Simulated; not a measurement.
# A computed series for ZnSe: response to strain

Start from ZnSe in the zinc blende structure (space group F-43m, No. 216; a = 5.6656 Å). Axes: x, y, z lie along the cube axes.

Strains are applied to the cell and any free atomic positions relax.

The values are results of Kohn–Sham DFT with the r2SCAN functional, run with PAW and 500 eV plane waves, no spin-orbit coupling, not measurements.

Candidates:
(a) uniaxial strain ε_zz = −0.50 %
(b) uniaxial strain ε_zz = −2.00 %
(c) uniaxial strain ε_zz = −3.00 %
(d) uniaxial strain ε_zz = −2.50 %

Notes on the quantities. energy relative to the base: free energy F.

Q: Order them by energy relative to the base, lowest first.

A: (a) uniaxial strain ε_zz = −0.50 % (+0.2 meV/atom), (b) uniaxial strain ε_zz = −2.00 % (+2.6 meV/atom), (d) uniaxial strain ε_zz = −2.50 % (+4.1 meV/atom), (c) uniaxial strain ε_zz = −3.00 % (+5.9 meV/atom)

Whether these cells are dynamically stable was not tested.
